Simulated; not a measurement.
Surface energy of the (111) surface of fcc Pt in its 1x1 cell, outermost plane spacing 2.29 Å in the ideal cut, worked from total energies, which count from the potentials' own zero.

Method: LDA, at the PBE geometry (plane waves to 420 eV, PAW).

Set-up: 6 atoms, 11.5 Å thick at the start; mesh 15x15x1; 0.1 eV smearing; dipole correction on; single point; on the structure that PBE left under its start's symmetry; no spin, no spin-orbit, no U.

| quantity | value |
|---|---|
| slab, Pt6 | -73467.8580 eV |
| bulk cell, Pt, on the slab's in-plane mesh | -12244.9427 eV |
| area of one face | 6.825 Å² |

Question: What surface energy follows, as the mean over the slab's two faces?

Answer: the slab holds N = 6 bulk cells, so E(slab) − N·E(bulk) = 1.798 eV. Divided by 2A = 13.65 Å² this is 131.7 meV/Å², and with 1 eV/Å² = 16.02 J/m², γ = 2.11 J/m².
